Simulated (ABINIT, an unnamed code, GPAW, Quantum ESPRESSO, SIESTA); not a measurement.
## Rb2MnF5 (P4/mmm, 8 atoms in the cell) computed with different codes at matched settings

Self-consistent single point, at a second geometry (lattice scaled by 0.98). First geometry:

```
CELL_PARAMETERS angstrom
      5.98546     0.00000     0.00000
      0.00000     5.98546     0.00000
      0.00000     0.00000     4.16372
ATOMIC_POSITIONS crystal
  Rb 0.00000 0.50000 0.50000
  Rb 0.50000 0.00000 0.50000
  Mn 0.00000 0.00000 0.00000
  F  0.00000 0.00000 0.50000
  F  0.77948 0.77948 0.00000
  F  0.22052 0.22052 0.00000
  F  0.22052 0.77948 0.00000
  F  0.77948 0.22052 0.00000
```
Moments meant for the start (each program seeds them in its own way; μB, in the order of the atoms Rb Rb Mn F F F F F): 0.0 0.0 4.0 0.0 0.0 0.0 0.0 0.0.

Shared settings, as the unnamed code writes them: kpoints.mp_grid.grid = 3 3 4; scf.occupations.method = fermi_dirac; scf.occupations.width = 0.0037 Ry. Potentials and cutoffs stand in the table.

```json
[
 {"code": "SIESTA", "model": "GGA PBEsol, numerical atomic orbitals DZP, PseudoDojo PBEsol standard norm-conserving potentials (rewritten from UPF to PSML)", "ΔF from the first geometry (meV/atom)": "8.3", "pressure (GPa)": "3.18", "largest force (eV/Å)": "0.782", "size of the net moment (μB/atom)": "0.50", "cutoff": "grid 350 Ry"},
 {"code": "GPAW", "model": "PBEsol, GPAW PAW datasets PBEsol (made by gpaw-setup)", "ΔF from the first geometry (meV/atom)": "17.1", "pressure (GPa)": "–", "largest force (eV/Å)": "0.862", "size of the net moment (μB/atom)": "0.50", "cutoff": "900 eV"},
 {"code": "unnamed code", "model": "PBEsol, PAW files made with PBE", "ΔF from the first geometry (meV/atom)": "10.9", "pressure (GPa)": "3.32", "largest force (eV/Å)": "0.632", "size of the net moment (μB/atom)": "0.50", "cutoff": "default"},
 {"code": "Quantum ESPRESSO", "model": "PBEsol, GBRV 1.5 ultrasoft (PBESOL) pseudopotentials", "ΔF from the first geometry (meV/atom)": "11.1", "pressure (GPa)": "3.57", "largest force (eV/Å)": "0.647", "size of the net moment (μB/atom)": "0.50", "cutoff": "50 Ry"},
 {"code": "ABINIT", "model": "PBEsol, PAW (JTH v2.0 PBE PAW, files made for PBE)", "ΔF from the first geometry (meV/atom)": "14.2", "pressure (GPa)": "3.60", "largest force (eV/Å)": "0.730", "size of the net moment (μB/atom)": "0.50", "cutoff": "30 Ha"}
]
```

For ABINIT (by 0.5 GPa) the energy change implies a higher mean pressure, against the two pressures, than for the other programs. Finite-basis (Pulay) stress can cause this, but so can overlapping PAW spheres: ABINIT's limit on their overlap was lifted for the compressed cell only (pawovlp = -1). These runs don't tell the two apart.

A dash marks a value that a program does not give, or that is left out as unsure.

On the unnamed code's run: with one magnetic atom in the cell only a parallel order is possible.

The spread over the programs that give each value: ΔF from the first geometry within 8.8 meV/atom; pressure within 0.42 GPa; largest force within 0.230 eV/Å; size of the net moment within 0.00 μB/atom.

SIESTA uses small atom-centred bases, whose incompleteness enters pressures, forces and empty levels differently from a plane-wave cutoff. The unnamed code's pressure is given at a fixed set of plane waves, as the other plane-wave codes print theirs; with its correction for the finite basis it is 3.64 GPa (the shift of 0.31 GPa shows how far the cutoff is from converged). The pressure of GPAW is left out: its cutoff lies under the one at which its stress was checked. In the force vectors, SIESTA (by 0.094) and GPAW (by 0.174) lie more than 0.08 eV/Å from the median of the plane-wave programs.

The shared mesh is coarse (it stands for a supercell whose shortest vector is 16 Å), so the values are not converged in it.

The starting cell comes from a database of computed structures (which also holds hypothetical and non-ambient phases and stackings), without a prior relaxation at this level. For this run, on top of that: lattice scaled by 0.98.

Left out of this page: CP2K (unsound by tests on forces, stress, charge or solver warnings).

Keys are those of the unnamed code.
